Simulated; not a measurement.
A periodic model of amorphous hafnium silicate (Si$_{12}$Hf$_{8}$O$_{40}$):

```yaml
crystal:
  lattice:
    - [9.64204, -0.02860, -0.13267]
    - [-0.02860, 9.46479, 0.13286]
    - [-0.13267, 0.13286, 9.42506]
  atoms:
    - { symbol: Si, position: [0.75852, 0.67831, 0.63251] }
    - { symbol: Si, position: [0.85587, 0.35178, 0.68881] }
    - { symbol: Si, position: [0.10484, 0.01638, 0.83887] }
    - { symbol: Si, position: [0.66876, 0.89822, 0.08162] }
    - { symbol: Si, position: [0.94249, 0.57257, 0.87101] }
    - { symbol: Si, position: [0.85483, 0.64701, 0.16645] }
    - { symbol: Si, position: [0.01474, 0.74742, 0.42951] }
    - { symbol: Si, position: [0.28972, 0.58435, 0.39589] }
    - { symbol: Si, position: [0.22384, 0.71021, 0.83434] }
    - { symbol: Si, position: [0.79363, 0.09266, 0.31254] }
    - { symbol: Si, position: [0.37961, 0.14431, 0.74026] }
    - { symbol: Si, position: [0.66734, 0.38960, 0.24885] }
    - { symbol: Hf, position: [0.47644, 0.83386, 0.59165] }
    - { symbol: Hf, position: [0.55811, 0.42950, 0.60959] }
    - { symbol: Hf, position: [0.42236, 0.43249, 0.96169] }
    - { symbol: Hf, position: [0.39939, 0.92126, 0.25460] }
    - { symbol: Hf, position: [0.73471, 0.03353, 0.74611] }
    - { symbol: Hf, position: [0.35829, 0.28719, 0.38412] }
    - { symbol: Hf, position: [0.02280, 0.09545, 0.51804] }
    - { symbol: Hf, position: [0.14414, 0.10614, 0.18275] }
    - { symbol: O, position: [0.95659, 0.01889, 0.74226] }
    - { symbol: O, position: [0.77307, 0.48487, 0.60730] }
    - { symbol: O, position: [0.95228, 0.58723, 0.04251] }
    - { symbol: O, position: [0.37813, 0.24029, 0.88095] }
    - { symbol: O, position: [0.94936, 0.74793, 0.26630] }
    - { symbol: O, position: [0.81534, 0.66681, 0.80032] }
    - { symbol: O, position: [0.36205, 0.48573, 0.52395] }
    - { symbol: O, position: [0.71600, 0.24795, 0.70849] }
    - { symbol: O, position: [0.55937, 0.41697, 0.11707] }
    - { symbol: O, position: [0.35520, 0.15145, 0.21354] }
    - { symbol: O, position: [0.97616, 0.28510, 0.60015] }
    - { symbol: O, position: [0.38244, 0.73110, 0.37568] }
    - { symbol: O, position: [0.74675, 0.24015, 0.23453] }
    - { symbol: O, position: [0.73023, 0.99290, 0.95029] }
    - { symbol: O, position: [0.21528, 0.08322, 0.71640] }
    - { symbol: O, position: [0.50117, 0.88526, 0.07944] }
    - { symbol: O, position: [0.13171, 0.62287, 0.43576] }
    - { symbol: O, position: [0.73302, 0.74040, 0.08777] }
    - { symbol: O, position: [0.08473, 0.61789, 0.79140] }
    - { symbol: O, position: [0.53607, 0.47964, 0.80747] }
    - { symbol: O, position: [0.09485, 0.11513, 0.97592] }
    - { symbol: O, position: [0.20126, 0.91582, 0.20307] }
    - { symbol: O, position: [0.78227, 0.51704, 0.25753] }
    - { symbol: O, position: [0.57446, 0.36304, 0.39172] }
    - { symbol: O, position: [0.29266, 0.46289, 0.27163] }
    - { symbol: O, position: [0.96078, 0.08707, 0.28436] }
    - { symbol: O, position: [0.46031, 0.98649, 0.44549] }
    - { symbol: O, position: [0.32177, 0.75400, 0.70142] }
    - { symbol: O, position: [0.17236, 0.19477, 0.40219] }
    - { symbol: O, position: [0.30754, 0.60793, 0.94992] }
    - { symbol: O, position: [0.68950, 0.85189, 0.65361] }
    - { symbol: O, position: [0.70260, 0.96796, 0.23884] }
    - { symbol: O, position: [0.49642, 0.01531, 0.73931] }
    - { symbol: O, position: [0.88155, 0.71438, 0.52525] }
    - { symbol: O, position: [0.59384, 0.64676, 0.56810] }
    - { symbol: O, position: [0.42000, 0.24324, 0.60063] }
    - { symbol: O, position: [0.91349, 0.40467, 0.84284] }
    - { symbol: O, position: [0.16048, 0.86077, 0.89078] }
    - { symbol: O, position: [0.80416, 0.07684, 0.48616] }
    - { symbol: O, position: [0.07941, 0.89507, 0.48402] }
```

Methods: PBE, scalar-relativistic without spin-orbit coupling; r2SCAN, scalar-relativistic without spin-orbit coupling; HSE06, scalar-relativistic without spin-orbit coupling. Neutral PBE cell, which sets geometry, pressure and energy: sampling: a 2×2×2 Γ-centred mesh; Fermi-Dirac width 0.02 eV; no spin polarisation. Exact exchange is cut at the faces of this 9 Å cell, which leaves hybrid gaps a finite-size error.

Preparation: random packing, a CHGNet melt and quench, and a DFT relaxation. O atoms were pushed apart under 1.9 Å during the dynamics, to hinder bonds among them. The hot cell started wider than the set density and was brought back towards it in steps. It is the lowest in DFT energy of 2 quenches. It is a model cell: composition and starting density were chosen by hand, and all elements were melted together. No dispersion term was used. Cooling ran many orders faster than in experiment, which tends to leave more defects and strain. A cell of this size samples the disorder only roughly. Volume and shape were free in the relaxation.

### Question
Give the pressure, the energy against reference phases and the spacing of the highest filled and lowest empty levels.

### Answer

```yaml
Pressure on a 2×2×2 Γ-centred mesh: 0.04 GPa
Largest force and stress component on that mesh (the relaxation ran on the zone centre alone): 0.10 eV/Å and 0.1 GPa
Energy relative to HfSiO4 (I4_1/amd) + alpha cristobalite (lowest mix at this level among the phases computed, not always the ambient ones): 0.144 eV/atom
Level gap on a 2×2×2 Γ-centred mesh (PBE): 4.63 eV
Level gap at the zone centre (PBE): 4.64 eV
Level gap at the zone centre (r2SCAN): 5.16 eV
Level gap at the zone centre (HSE06): 6.26 eV
Distance between the nearest levels spread over more than a fifth of the atoms or a third of the atoms of their main element (six at least) (PBE, zone centre): 4.78 eV
```

### Question
At PBE and the zone centre, how localised are the states just below and above the Fermi level (participation number: the atoms over which a state spreads)?

### Answer
The highest filled state is spread over 10.8 atoms' worth, largest on O60, with weights by element (charge in smoothed Voronoi cells) O 0.96, Hf 0.02, Si 0.02. The lowest empty state is spread over 18.4 atoms' worth, largest on Hf20, with weights by element (charge in smoothed Voronoi cells) O 0.58, Hf 0.36, Si 0.06.

At PBE the highest filled level is partly localised, like a band-tail state. The next level down already counts as spread out by the measure used for the last gap above.

Neighbours within Si-Si 2.60 Å, Si-Hf 2.89 Å, Si-O 2.02 Å, Hf-Hf 3.34 Å, Hf-O 2.74 Å, O-O 1.58 Å count as bonded. Two cations that share two anions don't count as bonded, nor two that share one unless they lie closer than Si-Si 2.38 Å, Si-Hf 2.81 Å, Hf-Hf 3.25 Å.

Added carriers, by PBE, scalar-relativistic without spin-orbit coupling on the zone centre alone. Charged cells keep the cell fixed and stand in a uniform background, with no image correction, at a width of 0.01 eV; where the count is odd the moment is locked at 1 μB, unless the neutral cell bore moments. Each starts from the undistorted neutral geometry alone. PBE's self-interaction favours spread-out carriers, so it can miss traps that a hybrid finds.

### Question
What happens at PBE when the cell takes an extra electron and the atoms relax?

### Answer
Relaxation lowers the charged cell by 0.43 eV. The largest moves are Hf15 0.29 Å, O40 0.27 Å, Hf20 0.25 Å, O46 0.23 Å. The level that holds the added charge spreads over 7.2 atoms' worth, most on Hf20 (weight 0.28): a partly localised carrier. No bond crosses its cut-off with a change of over 0.15 Å (metal-metal contacts aside). Made neutral again at that geometry, the cell lies +0.73 eV from the neutral start.

### Question
What happens at PBE when the cell takes a hole and the atoms relax?

### Answer
Relaxation lowers the charged cell by 0.07 eV. The largest moves are O31 0.06 Å, O50 0.05 Å, O55 0.04 Å, O60 0.04 Å. The level that was emptied spreads over 15.8 atoms' worth, most on O60 (weight 0.16): over a fifth of the cell's atoms, so PBE finds no clear hole trap from this start. No bond crosses its cut-off with a change of over 0.15 Å (metal-metal contacts aside). Made neutral again at that geometry, the cell lies +0.10 eV from the neutral start.
